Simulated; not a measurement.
The parent structure is PtSe2 in the CdI2 type structure (space group P-3m1, No. 164; layered; relaxed with 0.1 eV smearing).

```
PtSe2
1.0
    3.77223     0.00000     0.00000
   -1.88611     3.26684     0.00000
    0.00000     0.00000     4.82115
Pt Se
1 2
Direct
  0.00000   0.00000   0.00000
  0.33333   0.66667   0.26550
  0.66667   0.33333   0.73450
```

Cartesian axes are those of the cell as printed.

Method: DFT with PBE-D3(BJ), PAW potentials and a 420 eV plane-wave cutoff, spin-orbit coupling left out.

Strains are applied to the cell and any free atomic positions relax.

One change was made to it. Results:

```csv
quantity,base,after
"pressure (mean of the normal stresses, compression positive)",0.0 GPa,0.5 GPa
band gap,zero,zero
energy relative to the base (free energy F),0 meV/atom,+0.4 meV/atom
```

Question: What was done to the base?
(A) uniaxial strain ε_zz = +0.50 %
(B) uniaxial strain ε_zz = −1.00 %
(C) uniaxial strain ε_zz = +1.00 %
(D) uniaxial strain ε_zz = −2.50 %

Answer: B, uniaxial strain ε_zz = −1.00 %. For comparison, the pressure in the other runs: uniaxial strain ε_zz = +1.00 % gives -0.5 GPa; uniaxial strain ε_zz = +0.50 % gives -0.2 GPa; uniaxial strain ε_zz = −2.50 % gives 1.4 GPa.

No phonon test of stability was made. All final runs are without spin polarisation. Bulk PtSe2 is a semimetal, so the zero gap is a property of the material.
